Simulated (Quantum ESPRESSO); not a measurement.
# Parameter sweep on BaPbO₃ (C2/m, 10 atoms in the cell)

```
BaPbO3
1.0
    4.26255    -4.24401     0.00000
    4.26255     4.24401     0.00000
   -4.20083     0.00000     4.27875
Ba Pb O
2 2 6
Cartesian
  2.16043   0.00000   4.25556
  2.16383   0.00000   0.02319
  0.03086  -2.12201   2.13938
  0.03086   2.12201   2.13938
 -0.30586   0.00000   1.87824
  4.63012   0.00000   2.40051
  4.26255  -1.80311   0.00000
  4.26255   1.80311   0.00000
  2.16213  -1.75592   2.13938
  2.16213   1.75592   2.13938
```

Base run A: PBEsol, GBRV 1.5 ultrasoft (PBESOL) pseudopotentials (Quantum ESPRESSO), self-consistent single point.

Its settings: ecutwfc = 40 Ry; ecutrho = 200 Ry; occupations = smearing; smearing = gauss; degauss = 0.0073499 Ry; potentials = {Ba: ba_pbesol_v1.uspp.F.UPF, Pb: pb_pbesol_v1.uspp.F.UPF, O: o_pbesol_v1.2.uspp.F.UPF}; K_POINTS = automatic 3 3 4 0 0 0; conv_thr = 1e-10 Ry; mixing_beta = 0.5.

The starting cell comes from a database of computed structures (which also holds hypothetical and non-ambient phases and stackings), without a prior relaxation at this level. Its lattice was rescaled by a random factor within 2.5 % of one.

ΔF is the free energy per atom less that of run A. All runs share the 3 × 3 × 4 k-mesh. BaPbO₃ is a semimetal, but this coarse mesh has no levels close to the Fermi energy (run A shows a gap of 0.27 eV between its sampled levels), so the tiny effect of narrow smearing holds for this mesh only and doesn't show convergence with k-points.

| run | degauss | ΔF (meV/atom) | pressure (GPa) | largest force (eV/Å) | TS (meV/atom) |
|---|---|---|---|---|---|
| A | 0.0073499 Ry | 0.00 | 1.62 | 0.031 | 0.1 |
| B | 0.0018375 Ry | 0.01 | 1.62 | 0.030 | 0.0 |
| C | 0.0147 Ry | -0.27 | 1.64 | 0.037 | 0.9 |
| D | 0.036749 Ry | -2.7 | 1.78 | 0.044 | 6.9 |
| E | 0.058799 Ry | -10.8 | 2.45 | 0.045 | 32.8 |

Run C against A: The free energy is nearly the same (within 1 meV/atom), the pressure hardly changes (1.62 to 1.64 GPa) and the largest force goes from 0.031 to 0.037 eV/Å.

Run E against A: The free energy goes down by 10.8 meV/atom, the pressure goes from 1.62 to 2.45 GPa and the largest force goes from 0.031 to 0.045 eV/Å.
